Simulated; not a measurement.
Structure of molten Al$_{28}$O$_{45}$In$_{2}$ (periodic cell): The frame is taken from the liquid, at a set temperature of 3000 K (mean kinetic temperature of the stretch 3043 K), run with the CHGNet potential and a short-range wall. O atoms were pushed apart under 1.9 Å during the dynamics, to hinder bonds among them. The volume is set by the preparation, not predicted. It is a model cell: composition and starting density were chosen by hand, and all elements were melted together. The stretch lasted under a few ps.

```
Al28In2O45
1.0
    9.41000     0.00000     0.00000
    0.00000     9.41000     0.00000
    0.00000     0.00000     9.41000
Al O In
28 45 2
Cartesian
  3.05829   0.71416   5.48422
  0.28597   0.45316   4.55170
  4.55361   8.32951   7.60603
  0.18234   4.33496   8.78707
  5.52602   1.64880   6.82436
  6.00722   5.76674   3.42839
  6.25144   0.92342   0.39663
  5.24328   3.28984   1.28626
  7.33882   8.67500   7.54468
  4.12566   7.07321   1.19153
  2.02805   7.03602   8.47345
  6.65548   3.78511   8.16221
  7.07107   7.97867   2.26487
  3.42268   6.97055   5.20768
  1.00959   3.03891   6.34912
  7.79088   3.21663   4.92931
  9.19808   8.66479   0.15723
  4.60445   9.34262   2.54441
  9.06796   5.55809   1.72775
  6.20941   5.92823   6.45543
  2.50608   4.27874   1.79733
  0.85307   0.43856   7.53814
  8.45091   1.60903   1.67711
  6.94772   6.16916   0.03620
  4.66904   3.79176   4.73635
  6.31270   8.72992   5.06902
  1.86046   7.28324   2.25529
  1.18988   3.27352   3.58535
  2.84806   3.81430   3.72295
  3.59213   3.61318   0.54853
  6.75955   2.37418   1.28523
  5.62046   4.14515   2.96726
  5.07580   2.18483   5.12339
  7.48691   0.05766   1.45880
  0.04073   7.35922   1.58421
  8.25805   2.71215   3.27247
  4.25146   8.21869   5.98947
  3.60823   7.27975   8.95935
  1.25815   1.38108   3.33369
  9.04933   1.97056   5.75033
  1.37171   8.85163   8.60140
  5.12808   6.65674   7.38572
  0.12476   4.40113   5.45623
  0.98979   3.54054   1.15531
  5.71258   3.88397   6.43975
  3.18808   8.42260   1.63595
  0.42977   5.20251   3.27872
  8.11649   4.93080   0.45081
  2.25577   6.62030   6.64188
  2.21799   7.47787   4.06299
  8.37738   4.08973   7.79267
  6.34291   2.04056   8.51254
  1.67255   0.41241   6.09132
  7.23781   7.09234   7.81079
  6.03721   7.12006   1.14969
  7.73231   6.48568   2.80993
  6.89639   7.09565   5.21941
  8.52468   0.25315   8.32883
  5.53117   4.56990   9.14360
  4.58311   1.23112   1.27959
  5.02935   7.50487   2.81060
  8.85319   8.29286   5.14739
  4.03168   0.92316   7.19457
  6.63285   0.27123   6.27451
  6.48562   9.30284   3.52348
  0.53134   0.65791   1.15309
  0.77220   2.12262   7.84973
  5.89487   8.99554   8.94537
  3.09751   5.95845   1.94424
  1.16683   5.71358   9.12199
  3.98584   0.26274   4.05688
  4.73759   5.67339   4.73610
  2.35186   2.50022   5.41660
  0.64430   6.47455   5.37377
  2.73925   1.65293   0.62559
```

All values below come from PBE, scalar-relativistic without spin-orbit coupling (plane waves to 420 eV, PAW). Sampling: the zone centre alone; Fermi-Dirac width 0.1 eV; no spin polarisation.

Task: What static pressure (without the ions' kinetic part) does the frame have on this sampling and cutoff?

Result: 8.64 GPa

Task: Give the DFT forces beside those of the CHGNet potential, and the mean absolute difference of the components.

Result: 
| atom | Fx | Fy | Fz | Fx CHGNet | Fy CHGNet | Fz CHGNet |
|---|---|---|---|---|---|---|
| Al1 | 7.79 | 3.19 | -2.45 | 7.56 | 3.23 | -2.32 |
| Al2 | 0.40 | 1.08 | 2.27 | 0.31 | 1.22 | 2.37 |
| Al3 | 0.47 | -0.02 | 4.79 | 0.44 | 0.27 | 4.81 |
| Al4 | 2.31 | -1.04 | 4.24 | 2.70 | -1.34 | 3.55 |
| Al5 | 0.44 | 0.81 | -0.57 | 0.67 | 0.83 | -0.66 |
| Al6 | 0.70 | 4.17 | -0.42 | 0.80 | 3.86 | -0.33 |
| Al7 | -0.04 | 1.42 | 1.21 | 0.14 | 1.27 | 1.68 |
| Al8 | 1.50 | 1.42 | -0.10 | 1.21 | 1.39 | -0.35 |
| Al9 | -0.83 | 3.91 | 0.42 | -0.72 | 3.64 | 0.40 |
| Al10 | 3.96 | 0.09 | -0.60 | 3.93 | 0.24 | -0.58 |
| Al11 | 0.15 | 0.36 | -2.84 | -0.17 | 0.80 | -2.43 |
| Al12 | 0.89 | -2.44 | -0.73 | 0.70 | -1.95 | -1.03 |
| Al13 | -1.26 | 1.41 | 2.99 | -1.07 | 1.30 | 2.64 |
| Al14 | 0.90 | -1.04 | -0.03 | 0.88 | -1.03 | 0.18 |
| Al15 | -1.47 | -1.47 | -0.74 | -1.43 | -1.42 | -0.28 |
| Al16 | 3.09 | -1.79 | -0.48 | 3.21 | -1.38 | -0.33 |
| Al17 | 1.92 | 1.64 | 4.10 | 1.72 | 1.47 | 3.47 |
| Al18 | -0.42 | -1.61 | 2.34 | -0.27 | -1.63 | 1.86 |
| Al19 | -0.40 | 0.87 | 3.70 | -0.18 | 0.87 | 3.10 |
| Al20 | 0.97 | 0.24 | -2.80 | 0.68 | 0.48 | -2.17 |
| Al21 | 1.22 | 1.97 | 0.22 | 1.36 | 1.39 | 0.49 |
| Al22 | -3.85 | 5.20 | -3.55 | -3.78 | 5.64 | -3.31 |
| Al23 | 0.07 | 1.49 | 2.70 | 0.03 | 1.31 | 2.43 |
| Al24 | -2.71 | -0.81 | -2.44 | -2.59 | -0.23 | -2.36 |
| Al25 | -2.18 | 0.39 | -1.64 | -2.05 | 0.12 | -1.59 |
| Al26 | -2.35 | -4.17 | -4.49 | -1.77 | -4.04 | -4.31 |
| Al27 | 0.46 | 1.03 | 2.48 | 0.36 | 1.09 | 1.86 |
| Al28 | -2.29 | -1.34 | 2.03 | -2.46 | -1.34 | 2.05 |
| O29 | 1.07 | 1.23 | -3.93 | 1.52 | 1.59 | -3.59 |
| O30 | -0.36 | -1.48 | 1.78 | -0.84 | -1.47 | 2.02 |
| O31 | 1.87 | 0.21 | 0.79 | 1.39 | 0.55 | 0.58 |
| O32 | -0.89 | -0.82 | -0.45 | -0.93 | -0.80 | -0.23 |
| O33 | 1.21 | -1.36 | 0.01 | 1.29 | -0.71 | 0.20 |
| O34 | 1.97 | -0.39 | -2.35 | 1.92 | -0.38 | -1.88 |
| O35 | 2.67 | 1.31 | -2.13 | 2.61 | 1.07 | -1.70 |
| O36 | 1.30 | -0.02 | 0.28 | 1.14 | -0.15 | -0.12 |
| O37 | -0.07 | 1.96 | -3.57 | 0.09 | 1.78 | -3.89 |
| O38 | 0.24 | 0.95 | -0.75 | 0.39 | 0.81 | -0.66 |
| O39 | -1.03 | 0.50 | 1.24 | -1.16 | 0.25 | 0.93 |
| O40 | -2.22 | -0.85 | -2.22 | -2.03 | -0.82 | -2.81 |
| O41 | 2.89 | -8.08 | 4.15 | 3.05 | -8.08 | 4.23 |
| O42 | -2.07 | -0.13 | 1.39 | -1.66 | -0.76 | 1.35 |
| O43 | 0.14 | -0.67 | 0.85 | 0.09 | -1.20 | 0.85 |
| O44 | -0.38 | 0.32 | 0.23 | -0.59 | 0.53 | 0.02 |
| O45 | 3.15 | 2.57 | 1.25 | 2.35 | 2.15 | 1.09 |
| O46 | -2.65 | 2.86 | 0.74 | -2.62 | 2.79 | 0.70 |
| O47 | 2.24 | -0.87 | -1.96 | 2.26 | -0.74 | -2.00 |
| O48 | 0.44 | 1.00 | 1.43 | 0.25 | 1.07 | 1.39 |
| O49 | -0.22 | -0.19 | 0.57 | 0.02 | -0.01 | 0.55 |
| O50 | -1.66 | -0.76 | -0.79 | -1.66 | -0.78 | -0.64 |
| O51 | -4.12 | -1.08 | -4.40 | -4.17 | -0.85 | -3.65 |
| O52 | -0.94 | 1.89 | -5.47 | -0.81 | 1.68 | -5.38 |
| O53 | -6.62 | -4.33 | 0.02 | -6.39 | -4.65 | -0.03 |
| O54 | 3.37 | -5.19 | 2.58 | 2.68 | -5.15 | 2.48 |
| O55 | 1.33 | -2.14 | -5.16 | 1.12 | -2.33 | -4.73 |
| O56 | -1.91 | -2.72 | 0.72 | -2.03 | -2.25 | 0.34 |
| O57 | -1.68 | -3.12 | 0.61 | -1.88 | -2.61 | 0.43 |
| O58 | -0.28 | -0.93 | -1.71 | -0.75 | -1.21 | -1.44 |
| O59 | 1.97 | 1.98 | 2.10 | 2.48 | 1.90 | 1.98 |
| O60 | 1.66 | 0.21 | 0.78 | 1.52 | 0.03 | 0.94 |
| O61 | -0.77 | -0.73 | 3.48 | -0.30 | -0.92 | 2.83 |
| O62 | 2.30 | 1.83 | -0.34 | 2.15 | 1.90 | -0.44 |
| O63 | -1.27 | -1.47 | 1.11 | -1.16 | -1.62 | 1.05 |
| O64 | 0.79 | 3.24 | 4.93 | 0.61 | 3.37 | 5.03 |
| O65 | 0.41 | 0.25 | -2.19 | 0.10 | 0.12 | -2.13 |
| O66 | -0.91 | 0.90 | -0.76 | -1.13 | 0.62 | -0.55 |
| O67 | 2.15 | 3.38 | 2.40 | 2.41 | 3.25 | 2.36 |
| O68 | -1.37 | -3.00 | -4.85 | -1.35 | -3.01 | -4.57 |
| O69 | -2.49 | -1.85 | -0.29 | -2.74 | -2.23 | -0.13 |
| O70 | -0.34 | 0.18 | -0.23 | -0.18 | 0.24 | 0.04 |
| O71 | -1.67 | 1.02 | 1.04 | -1.54 | 0.94 | 0.81 |
| O72 | -0.88 | -0.83 | 1.39 | -0.84 | -0.56 | 1.39 |
| O73 | 0.52 | 1.04 | 1.35 | 0.53 | 1.08 | 0.81 |
| In74 | -2.16 | 0.46 | -2.28 | -1.96 | 0.28 | -1.80 |
| In75 | -4.16 | -1.19 | -0.97 | -3.46 | -0.74 | -0.85 |
(forces in eV/Å)
Mean absolute difference 0.218 eV/Å against an r.m.s. DFT component of 2.23 eV/Å.
